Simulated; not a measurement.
A 71-atom cell of O vacancy (broken-bond start) in alpha quartz, charge 0, off equilibrium (a step of a relaxation). The numbers are results of PBE, PAW (plane waves to 420 eV), not measurements. 2×2×2 Γ-centred k-points, no spin polarisation. The relaxation began from the geometry relaxed at the charge before, with small random moves. Other starts of this defect can end lower.

```
71
Lattice="10.042 0.000 0.000 -5.021 8.697 0.000 0.000 0.000 11.019" Properties=species:S:1:pos:R:3 pbc="T T T"
Si    -1.096     2.444     2.044
Si     2.459    -0.090     3.659
Si     1.311     2.295     0.039
O      0.296     1.957     1.272
O      1.524     0.906     4.519
O      0.786     3.398     4.505
O      3.326     0.699     2.526
O      2.805     2.538     0.661
Si    -1.221     2.105     7.348
Si     2.334     0.010     9.203
Si     1.305     2.201     5.476
O     -1.047     3.269     8.472
O      0.197     1.831     6.604
O      1.360     1.089     9.955
O      0.832     3.676    10.338
O      3.244     0.738     8.065
O      2.707     2.610     6.213
Si    -3.702     6.386     1.815
Si    -0.219     4.172     3.454
Si    -1.194     6.650    -0.011
O     -3.559     7.546     2.940
O     -2.256     6.128     1.113
O     -1.121     5.214     4.372
O     -1.531     7.829     4.649
O      0.771     5.117     2.521
O      0.233     6.955     0.704
Si    -3.679     6.409     7.329
Si    -0.085     4.369     9.187
Si    -1.146     6.467     5.447
O     -3.601     7.567     8.481
O     -2.227     6.152     6.631
O     -1.031     5.504     9.865
O     -1.719     8.030    10.325
O      0.890     5.043     8.071
O      0.306     6.752     6.133
Si     3.835     2.082     1.836
Si     7.463     0.112     3.705
Si     6.407     2.341     0.085
O      3.908     3.242     2.981
O      5.325     1.853     1.207
O      6.407     1.101     4.448
O      5.821     3.657     4.801
O      8.471     1.090     2.863
O      7.824     2.719     0.844
Si     3.760     2.113     7.364
Si     7.419     0.023     9.201
Si     6.276     2.287     5.551
O      3.934     3.253     8.510
O      5.209     1.818     6.684
O      6.546     1.159     9.985
O      5.877     3.685    10.338
O      8.355     0.724     8.068
O      7.730     2.570     6.233
Si     1.330     6.473     1.811
Si     4.873     4.351     3.670
Si     3.829     6.614    -0.020
O      1.603     7.709     2.846
O      2.737     6.100     1.076
O      3.941     5.488     4.362
O      3.353     8.032     4.816
O      5.830     5.012     2.525
O      5.262     6.878     0.700
Si     1.352     6.424     7.346
Si     4.934     4.351     9.179
Si     3.849     6.648     5.506
O      1.421     7.635     8.453
O      2.813     6.176     6.673
O      3.980     5.484     9.841
O      3.337     8.007    10.322
O      5.878     5.014     8.024
O      5.315     6.881     6.176
```

### Question
Which atoms (counted from 1) feel the largest forces, and how much energy is released by the end of this relaxation?

### Answer

```tsv
atom	Fx	Fy	Fz	size (eV/Å)
Si1	-0.20	-1.09	-0.82	1.38
Si19	0.65	0.89	0.55	1.23
Si37	0.26	0.18	0.20	0.37
O4	-0.29	0.18	0.07	0.35
Si11	-0.03	-0.07	-0.31	0.32
```
Relaxation lowers the energy by 0.13 eV.
